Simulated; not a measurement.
Consider Ge-vacancy pair (Ge on one host Al site, one Al site vacant) in zinc-blende AlP, charge state -2. The step: one Al atom jumps into the vacancy from a nearby Al site (Ge-vacancy distance between ideal sites 3.90 Å throughout); the atom moves 3.67 Å along (-0.47, 0.00, 0.47) of the unit cell; the moving atom starts with neighbours P at 2.32, 2 P at 2.41, P at 2.45 Å and ends with P at 2.32, 2 P at 2.41, P at 2.45 Å. DFT values are from the program (plane-wave PAW, 420 eV unless said) in a cell of 64 host sites, spin-restricted, static, with no finite-size correction. The charge state is imposed; whether it is stable for some Fermi level was not computed. Forms of the defect that were not tried may lie lower. For the PBE band: the saddle point's order was not checked.

```tsv
Level	Forward barrier (eV)	Cost of the band or of the saddle's single point
CHGNet universal potential (has no charge state), its own band	0.71	-
PBE, a 2×2×2 k-point mesh shifted by half a step, band relaxed	1.62	about 26 core-minutes (a rough figure)
PBE, a 3×3×3 k-point mesh shifted by half a step, same geometries	1.62	very roughly 4 core-minutes
r2SCAN at 500 eV, a 2×2×2 k-point mesh shifted by half a step, same geometries	[?]	very roughly 2.4 core-minutes
```

Q: Fill in the missing entries.

A: 
- r2SCAN at 500 eV, a 2×2×2 k-point mesh shifted by half a step, same geometries, Forward barrier (eV): 1.77

The program is an electronic-structure code.
